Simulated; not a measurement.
Consider CaFe2As2 (space group I4/mmm, No. 139; a = 3.930 Å, c = 10.191 Å; non-magnetic; the collapsed tetragonal phase, which the real compound takes under pressure).

The values are results of PBEsol/PAW, no spin-orbit coupling, not measurements.

For the base:

| Item | Value |
|---|---|
| Largest site moment | 0.00 μB |
| Volume per atom | 15.74 Å³ |
| Magnetic state | non-magnetic |

Perturbation: every As is replaced by Sb; the structure is relaxed again.

Question: What happens to the largest site moment, volume per atom and magnetic state?

Answer: The largest site moment goes from zero to 1.99 μB; the volume per atom goes up by 4.33 Å³ to 20.07 Å³; the magnetic state becomes ferromagnetic (base: non-magnetic).

Both runs started from parallel Fe moments in a five-atom cell; antiferromagnetic orders were not tried, so ferromagnetism is not shown to be the ground state of CaFe2Sb2. At ambient pressure real CaFe2As2 is not collapsed, and when cold it is a stripe antiferromagnet, an order that this cell can't hold. Stability against distortions was not tested. As relaxed here, CaFe2Sb2 is a hypothetical phase, not in the database extracts checked. Seeded moments were not kept for the base. The base started in Fmmm and relaxed to I4/mmm at this level. Spin-polarised in the final run: CaFe2Sb2; the other runs are not.
